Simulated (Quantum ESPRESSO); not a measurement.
Quantum ESPRESSO run on Te (P3_121, 3 atoms in the cell): self-consistent single point.

Level of theory: LDA (PZ), GBRV 1.5 ultrasoft (LDA) pseudopotentials (plane waves; Quantum ESPRESSO 7.5).

The change in words: the bulk crystal; K_POINTS: automatic 3 3 1 0 0 0 → automatic 6 6 4 0 0 0. The reference is an unrelaxed (001) slab of Te, one bulk cell thick, with vacuum above and below. Reference geometry:
```
Te
1.0
    4.43770     0.00000     0.00000
   -2.21885     3.84316     0.00000
    0.00000     0.00000    17.93360
Te
3
Direct
  0.00000   0.26300   0.50000
  0.73700   0.73700   0.60967
  0.26300   0.00000   0.39033
```

Reference input (self-consistent single point, DFT, LDA (PZ), plane waves, GBRV 1.5 ultrasoft (LDA) pseudopotentials): ecutwfc = 40 Ry; ecutrho = 200 Ry; occupations = smearing; smearing = fermi-dirac; degauss = 0.00147 Ry; potentials = {Te: te_lda_v1.uspp.F.UPF}; K_POINTS = automatic 3 3 1 0 0 0; conv_thr = 1e-09 Ry; mixing_beta = 0.3. This run's input differs from it in these lines:

```diff
@@ -25,11 +25,11 @@
 ATOMIC_POSITIONS crystal
-Te    0.00000000    0.26300000    0.50000000
-Te    0.73700000    0.73700000    0.60967100
-Te    0.26300000    0.00000000    0.39032900
+Te    0.00000000    0.26300000    0.66666667
+Te    0.73700000    0.73700000    0.00000000
+Te    0.26300000    0.00000000    0.33333333
 K_POINTS automatic
-3 3 1  0 0 0
+6 6 4  0 0 0
 CELL_PARAMETERS angstrom
-   4.43770003    -0.00000002     0.00000000
-  -2.21885003     3.84316098     0.00000000
-   0.00000000     0.00000000    17.93359500
+   2.21885002    -3.84316097     0.00000000
+   2.21885002     3.84316097     0.00000000
+   0.00000000     0.00000000     5.90035000
```

Output (repeated stretches shortened):

```
     Self-consistent Calculation

     iteration #  1     ecut=    40.00 Ry     beta= 0.30

---- Real-time Memory Report at c_bands before calling an iterative solver
           103 MiB given to the printing process from OS
            38 MiB allocation reported by mallinfo(arena+hblkhd)
------------------

     Threshold (ethr) on eigenvalues was too large:
     Diagonalizing with lowered threshold

---- Real-time Memory Report at c_bands before calling an iterative solver
           123 MiB given to the printing process from OS
            47 MiB allocation reported by mallinfo(arena+hblkhd)
------------------

   [... lines left out ...]

---- Real-time Memory Report at c_bands before calling an iterative solver
           132 MiB given to the printing process from OS
            56 MiB allocation reported by mallinfo(arena+hblkhd)
------------------

     total energy              =     -79.61718068 Ry
     estimated scf accuracy    <       0.00000002 Ry

     iteration #  9     ecut=    40.00 Ry     beta= 0.30

---- Real-time Memory Report at c_bands before calling an iterative solver
           133 MiB given to the printing process from OS
            56 MiB allocation reported by mallinfo(arena+hblkhd)
------------------
     End of self-consistent calculation

     the Fermi energy is     5.9183 ev

!    total energy              =     -79.61718068 Ry
     estimated scf accuracy    <          6.7E-10 Ry
     smearing contrib. (-TS)   =      -0.00002219 Ry
     internal energy E=F+TS    =     -79.61715849 Ry

     convergence has been achieved in   9 iterations

     Forces acting on atoms (cartesian axes, Ry/au):

     atom    1 type  1   force =     0.00785445    0.01360430    0.00000000
     atom    2 type  1   force =    -0.01570889    0.00000000    0.00000000
     atom    3 type  1   force =     0.00785445   -0.01360430   -0.00000000

     Total force =     0.027209     Total SCF correction =     0.000031

          total   stress  (Ry/bohr**3)                   (kbar)     P=       -5.99
  -0.00005326  -0.00000000   0.00000000           -7.83       -0.00        0.00
   0.00000000  -0.00005326   0.00000000            0.00       -7.83        0.00
   0.00000000   0.00000000  -0.00001560            0.00        0.00       -2.29

   JOB DONE.
```

The run converged in 9 iterations. Against the reference slab the free energy goes down by 422 meV/atom, the largest force goes from 1.048 to 0.404 eV/Å and the gap on the mesh goes from 0.218 to 0.119 eV.

The starting cell has typed, rounded lattice constants, without a prior relaxation at this level. Its lattice was rescaled by up to half a per cent. Spin-orbit coupling is off.
